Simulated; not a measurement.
Starting structure for the (110) surface of bcc V, one row in 2 of the top plane missing (bottom of the slab: a bare face, its two planes held).

```xyz
11
Lattice="2.5956 0.0000 0.0000 -1.7304 4.8944 0.0000 0.0000 0.0000 27.0000" Properties=species:S:1:pos:R:3 pbc="T T T"
V      0.8652     1.2236     8.2017
V      0.0000     3.6708     8.2017
V     -0.8652     2.4472    10.3210
V      0.0000     0.0000    10.3210
V      0.0000     3.6708    12.4403
V      0.8652     1.2236    12.4403
V      0.0000     0.0000    14.5597
V     -0.8652     2.4472    14.5597
V      0.8652     1.2236    16.6790
V      0.0000     3.6708    16.6790
V      0.0000     0.0000    18.7983
```

Method: PBE (plane waves to 420 eV, PAW).

Set-up: 11 atoms, 10.6 Å thick at the start; mesh 15x8x1; 0.1 eV smearing; dipole correction on; 4 atoms held, the rest relaxed; held to the start's symmetry, so lower structures may exist; no spin, no spin-orbit, no U. Held atoms (counted from 1): 1, 2, 3, 4.

Which atoms move most when this structure relaxes, how far, and what energy is gained?

the energy falls by 0.33 eV. It is one candidate, not shown to be the stable structure of the face. Moves over a fifth of the largest (Å, atoms counted from 1):

```csv
atom,Δx,Δy,Δz
V11,0.00,0.00,-0.36
```

Path of the relaxation:

```tsv
step	E − E_final (eV)	largest force component (eV/Å)
1	0.327	1.514
2	0.058	0.687
3	0.002	0.113
4	0.000	0.017
5	0.000	0.017
```
